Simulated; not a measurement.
**PdGeS3 (C2/m, No. 12, 10 atoms in the cell; start mp-541785)**

Method: dielectric-dependent PBEsol hybrid (PAW).

Settings: plane-wave cutoff 460 eV, 6×6×4 k mesh (along the axes of the cell as run), Fermi–Dirac smearing 0.01 eV, exact-exchange fraction 0.114 as found, scalar-relativistic PAW data made under PBE.

Cell (relaxed with PBE-D3(BJ)):

```cif
data_Ge2Pd2S6
_chemical_formula_sum 'Ge2 Pd2 S6'
_space_group_name_H-M_alt 'P 1'
_space_group_IT_number 1
_cell_length_a 7.25690
_cell_length_b 7.25690
_cell_length_c 8.95156
_cell_angle_alpha 106.415
_cell_angle_beta 106.415
_cell_angle_gamma 27.733
loop_
_space_group_symop_operation_xyz
  'x, y, z'
loop_
_atom_site_label
_atom_site_type_symbol
_atom_site_fract_x
_atom_site_fract_y
_atom_site_fract_z
_atom_site_occupancy
Ge1 Ge 0.08632 0.08632 0.31363 1
Ge2 Ge 0.91368 0.91368 0.68637 1
Pd1 Pd 0.38549 0.38549 0.02778 1
Pd2 Pd 0.61451 0.61451 0.97222 1
S1 S 0.63043 0.63043 0.47784 1
S2 S 0.36957 0.36957 0.52216 1
S3 S 0.17940 0.17940 0.14733 1
S4 S 0.82060 0.82060 0.85267 1
S5 S 0.92044 0.92044 0.20956 1
S6 S 0.07956 0.07956 0.79044 1
```

```yaml
band_gap: 1.75 eV
smallest_direct_gap_on_the_k_points_sampled: 2.01 eV
"Γ–Γ gap": 2.69 eV
```

Note: cell and atoms aren't relaxed at this level (largest force component 0.35 eV/Å, pressure -1.8 GPa).

Spin–orbit coupling is not included.

The computed numbers hold no vibrational or temperature effects.

A start named mp-… is a Materials Project structure, which need not be a measured phase.
